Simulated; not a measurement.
Step by step: surface energy of the Hf(0001) slab, the mean of its two faces

This concerns the surface energy of the Hf(0001) slab, the mean of its two faces. Reaction: 16 Hf (hcp) → cell A.

A: a slab of Hf (hcp, P6₃/mmc) cut along (0001), 16 atoms, hexagonal cell of 3.20 Å (8.9 Å²), symmetry P-3m1 within 0.02 Å, 37.9 Å thick under 16 Å of vacuum, in-plane vectors held at the crystal's; planes from bottom to top: Hf × 16; all atoms within 0.5 Å of the crystal's sites, in a cell too small to show a reconstruction; spin state with PBE: run without spin.

Method: PAW, neutral cells at 0 K with nuclei at rest, on structures from PBE. The program runs with its PAW set soft_1. Other levels take these structures. The lattices are those relaxed with PBE, so at other levels the solids can be strained. A dispersion term (D3(BJ), or D4 for r2SCAN) was computed beside these levels and is taken off wherever the name lacks it. Spin-orbit coupling is left out.

Total energies of the cells in eV, at zero smearing width. They compare only within one column; the weights balance every element.

| cell | atoms | weight | r2SCAN |
|---|---|---|---|
| A: Hf(0001) slab | 16 | +1 | -251738.48850 |
| Hf (hcp) | 2 | −8 | -31467.58131 |

r2SCAN: (-251738.48850) − 8 × (-31467.58131) = 2.1620 eV; dividing by 2 × 8.890 Å² and converting at 16.022 J/m² per eV/Å² gives 1.95 J/m².
